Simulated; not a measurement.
**Be with two functionals, Be → Mg**

The parent structure is Be in the hcp (Mg type) structure (space group P6_3/mmc, No. 194; a = 2.265 Å, c = 3.561 Å).

(Cell as relaxed with PBE.)

Levels (PAW): PBE (420 eV, no spin-orbit coupling); PBEsol (420 eV, scalar-relativistic without spin-orbit coupling).

Each level relaxes its own structure.

```
base                        PBE      PBEsol
-------------------  ----------  ----------
volume per atom         7.91 Å³     7.84 Å³
lattice parameter a  4.280 bohr  4.265 bohr
band gap                   zero        zero
```

The change: full substitution Be → Mg; the structure is relaxed again.

```json
[
 {"quantity": "shortest interatomic distance", "PBE": "6.021 bohr", "PBEsol": "5.984 bohr"},
 {"quantity": "c/a ratio", "PBE": "1.639", "PBEsol": "1.639"},
 {"quantity": "band gap", "PBE": "zero", "PBEsol": "zero"}
]
```

PBE's shortest interatomic distance lies 0.037 bohr above PBEsol's (0.6 %); the two agree on the c/a ratio and band gap. Neither level is exact; PBEsol is the comparison here, not a measurement.

Whether these cells are dynamically stable was not tested.
